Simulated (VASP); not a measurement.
**PbS: energy against strain**

PbS (rock salt, Fm-3m, 24.968 Å³/atom and stress up to 0.07 GPa in the relaxed cell, cube axes along x, y and z) under a strain ε along a cube axis (axis z), the other axes held. LDA in VASP (plane waves, PAW), 480 eV, 10×10×10 Γ-centred mesh, Gaussian smearing 0.05 eV; ions are relaxed, or left where forces stay under 0.02 eV/Å, within the symmetry of each cell.

Here s stands for strain and y for E less E0.

| strain (%) | E less E0 (meV/atom) |
|---|---|
| -1.00 | 1.52 |
| -0.50 | 0.43 |
| 0.00 | 0.00 |
| 0.50 | 0.20 |
| 1.00 | 0.99 |
| 2.00 | ? |

Question: Fit y against s with a parabola, and predict the withheld value at s = 2.00.

Answer: Least squares gives y = 0.001 - 0.2580·s + 1.2543·s². Residuals (row less fit): 0.007, -0.014, -0.001, 0.014, -0.007; standard error 0.016 (degrees of freedom: 2). Twice the quadratic coefficient over the volume, 2 × 1.2543 meV × 10⁴ × 0.1602 / 24.968 Å³, is the elastic constant C11 = 161 ± 2 GPa (± standard error of the fit, which holds the terms cut off). At the withheld row, y = 0.001 - 0.2580 × 2.0 + 1.2543 × 2.0² = 4.502 meV/atom. The calculation gives 4.21 meV/atom, 0.292 meV/atom below the prediction (6.9 % of the range of y in the table). The row lies outside the fitted rows, so this is an extrapolation. From the scatter of the fitted rows alone, a prediction at this place has a standard error of 0.064 meV/atom, so the miss is 4.6 times that.

A polynomial of degree 3 through the 6 other runs of the series gives 4.21 there, so most of the miss is curvature that the fit leaves out. This level leaves no gap over 0.05 eV at strain -1.00, -0.50, 0.00 %. Spin-orbit coupling is left out, which can shift these values for the heavy elements here. Rows are the converged runs of the series near zero and its far end; series whose fitted rows scatter by over a few per cent of the range, as at a crossing or softening among them, aren't shown in this form, nor equations of state whose B0' disagrees with the runs' pressures. Most that stay on the fit to the last digits aren't either.
